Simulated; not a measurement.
Consider AlAs in the zinc blende structure (space group F-43m, No. 216; a = 5.6743 Å). Axes: x, y, z lie along the cube axes.

Now apply this change: tensile biaxial strain of 3.56 % in the plane normal to [111], as in epitaxy on a mismatched substrate; the out-of-plane cell vector and the atoms relax.

Levels (PAW, earlier PAW set): PBEsol (420 eV, without spin-orbit coupling); r2SCAN (500 eV, scalar-relativistic without spin-orbit coupling); HSE06 (420 eV, scalar-relativistic without spin-orbit coupling); PBEsol+SOC (420 eV, noncollinear with spin-orbit coupling); HSE06+SOC (420 eV, with spin-orbit coupling).

One geometry, relaxed with PBEsol, under each level:

The valence-band top lists the three highest levels at Γ (Kramers pairs under SOC), from the VBM.

| level | band gap | lowest conduction level above the VBM at special points | valence-band top at Γ | hole mass | pressure |
|---|---|---|---|---|---|
| PBEsol | 1.12 eV | F 1.12 eV; Γ 1.20 eV; T 1.21 eV; L 1.76 eV | 0.00, -0.35, -0.35 eV | 0.079 mₑ out of plane, 1.0 mₑ in plane (at Γ) | -3.33 GPa |
| r2SCAN | 1.55 eV | F 1.55 eV; Γ 1.86 eV; T 1.71 eV; L 2.30 eV | – | 0.10 mₑ out of plane, 0.91 mₑ in plane (at Γ) | -3.44 GPa |
| HSE06 | 1.84 eV | F 1.84 eV; Γ 2.10 eV; T 1.98 eV | – | – | – |
| PBEsol+SOC | 1.08 eV | F 1.08 eV; Γ 1.16 eV; T 1.17 eV; L 1.72 eV | 0.00, -0.29, -0.53 eV | 0.082 mₑ out of plane, 0.60 mₑ in plane (at Γ) | -3.33 GPa |
| HSE06+SOC | 1.80 eV | F 1.80 eV; Γ 2.06 eV; T 1.94 eV | 0.00, -0.30, -0.55 eV | – | – |

Single points use the geometry relaxed with PBEsol. Their cutoffs differ, which shifts pressures a little. The hybrid gap comes from the SCF mesh plus the semilocal run's edge points and a few special points and is an upper bound. Differences between runs with and without spin-orbit coupling are approximate. Effective masses come from finite differences of ±0.01 Å⁻¹. Whether these cells are dynamically stable was not tested. Labels are those of the standard path for the cell's own space group.
